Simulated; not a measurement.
Si15Sb, liquid, 64 atoms, at several temperatures near zero pressure, 4.9 to 6.8 ps sampled at each; residual pressures blur the volumes. Method: PBE (plane waves, PAW). Every row comes from its own trajectory. k-points: one point, (1/4, 1/4, 1/4); no spin polarisation or spin-orbit coupling. On one frame of each DFT run, denser k-meshes moved the pressure by 0.04 to 0.14 GPa and the forces by up to 0.10 eV/Å rms. Nuclei are classical. Block errors of the runs reach ±16 K and ±0.10 GPa; they miss slow fluctuations and the cell's size. Left out after checks: 1500 K (another phase or state); 1840 K (not melted). Runs that failed, or whose walks weren't shown free of jumps between electronic states, aren't listed. In preparation the cell's shape was held. The solute's share, one atom in sixteen, is far above doping levels in devices. Diffusion coefficients are uncertain by up to 23 % (spread between four groups of atoms) and carry no finite-size correction.

| 1000/T (1/K) | T (K) | P (GPa) | V (Å³/atom) | first peak of g(Si-Si) (Å) | its height | D(Si) (10⁻⁵ cm²/s) |
|---|---|---|---|---|---|---|
| 0.570 | 1755 | -0.01 | 20.10 | 2.46 | 2.3 | 25 |
| 0.496 | 2016 | -0.30 | 20.60 | 2.47 | 2.2 | 27 |
| 0.425 | 2352 | 0.19 | 21.15 | 2.45 | 2.1 | 35 |

The diffusion coefficients of the two cooler runs differ by less than their uncertainty, so a line through them gives no meaningful activation energy.

 
